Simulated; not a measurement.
O on several surfaces, at the site that PBE finds strongest, against ½ O2(g): adsorption energy (eV) by functional, in the program (plane waves, PAW). All structures are PBE's; the other columns are single points with references at the same level. No spin-orbit coupling, Hubbard U or dispersion.

Host crystal: rock-salt TiN, a metal or without a clear band gap (PBE).

```csv
system,PBE,RPBE,r2SCAN
"bcc Mo (110), hollow Mo-Mo-Mo, 28 Å² an adsorbate",-4.18,-3.92,-4.46
"fcc Pt (111), hollow Pt-Pt-Pt, 27 Å² an adsorbate",-1.11,-0.82,(withheld)
"fcc Au (111), hollow Au-Au-Au, 30 Å² an adsorbate",-0.03,0.26,(withheld)
"rock-salt TiN (100) (cut with N + Ti on top), top Ti, 36 Å² an adsorbate",-2.88,(withheld),(withheld)
```

Question: What belongs in the gaps?

Answer: 
- fcc Pt (111), hollow Pt-Pt-Pt, 27 Å² an adsorbate, r2SCAN: -1.32
- fcc Au (111), hollow Au-Au-Au, 30 Å² an adsorbate, r2SCAN: -0.16
- rock-salt TiN (100) (cut with N + Ti on top), top Ti, 36 Å² an adsorbate, RPBE: -2.86
- rock-salt TiN (100) (cut with N + Ti on top), top Ti, 36 Å² an adsorbate, r2SCAN: -3.18

The rows are a random draw from the class, without slabs that broke up and higher cuts of a face. On Pt and Au, O was started at the bridge and relaxed into the threefold hollow. Mean shift from PBE over these rows: RPBE 0.22 eV (from 0.03 to 0.29, 4 rows); r2SCAN -0.23 eV (from -0.30 to -0.12, 4 rows).

The program is a quantum-chemistry and plane-wave code.
